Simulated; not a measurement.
Starting structure for a constructed model of the (111) surface of fcc Ag, a pseudomorphic layer of Sn in the host's stacking (bottom of the slab: a bare face, its two planes held).

```
CELL_PARAMETERS angstrom
      2.93338     0.00000     0.00000
     -1.46669     2.54038     0.00000
      0.00000     0.00000    30.50000
ATOMIC_POSITIONS crystal
  Ag 0.33333 0.66667 0.26388
  Ag 0.66667 0.33333 0.34241
  Ag 0.00000 0.00000 0.42094
  Ag 0.33333 0.66667 0.49947
  Ag 0.66667 0.33333 0.57799
  Ag 0.00000 0.00000 0.65652
  Sn 0.33333 0.66667 0.73612
```

Computed with PBE (plane waves to 420 eV, PAW).

Slab: 7 atoms, 14.4 Å thick at the start with caps and adatoms; k 15x15x1, smearing 0.1 eV, dipole-corrected; 2 atoms held, the rest relaxed; held to the start's symmetry, so lower structures may exist; no spin, no spin-orbit, no U. Held atoms (counted from 1): 1, 2.

Which atoms move most when this structure relaxes, how far, and what energy is gained?

the energy falls by 0.038 eV. It is one candidate, not shown to be the stable structure of the face. Moves over a fifth of the largest (Å, atoms counted from 1):

```tsv
atom	Δx	Δy	Δz
Sn7	0.00	0.00	0.17
```

Path of the relaxation:

| step | E − E_final (eV) | largest force component (eV/Å) |
|---|---|---|
| 1 | 0.038 | 0.488 |
| 2 | 0.007 | 0.168 |
| 3 | 0.000 | 0.011 |
| 4 | 0.000 | 0.011 |
